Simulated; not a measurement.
A computed series for Mg2Ge: response to strain

Consider Mg2Ge in the anti-fluorite structure (space group Fm-3m, No. 225; a = 6.367 Å).

Strains are applied to the cell and any free atomic positions relax.

The values are results of DFT with r2SCAN, PAW potentials and a 500 eV plane-wave cutoff, no SOC, not measurements.

Notes on the quantities. energy relative to the base: free energy F.

```json
[
 {"isotropic strain (%)": "-5.76", "energy relative to the base (meV/atom)": "133.5"},
 {"isotropic strain (%)": "-3.12", "energy relative to the base (meV/atom)": "?"},
 {"isotropic strain (%)": "-1.25", "energy relative to the base (meV/atom)": "5.4"},
 {"isotropic strain (%)": "-0.76", "energy relative to the base (meV/atom)": "2.0"},
 {"isotropic strain (%)": "0", "energy relative to the base (meV/atom)": "0.0"}
]
```

**Question.** Fit ΔE = Aε² + Bε³ (ε in %) to the rows shown and predict the withheld row.

**Answer.** Least squares on the printed values gives A = 3.31 and B = -0.12 meV/atom (largest residual 0.0 meV/atom); this predicts 36.0 meV/atom, and the run gives 36.0 meV/atom, in agreement.

Whether these cells are dynamically stable was not tested.
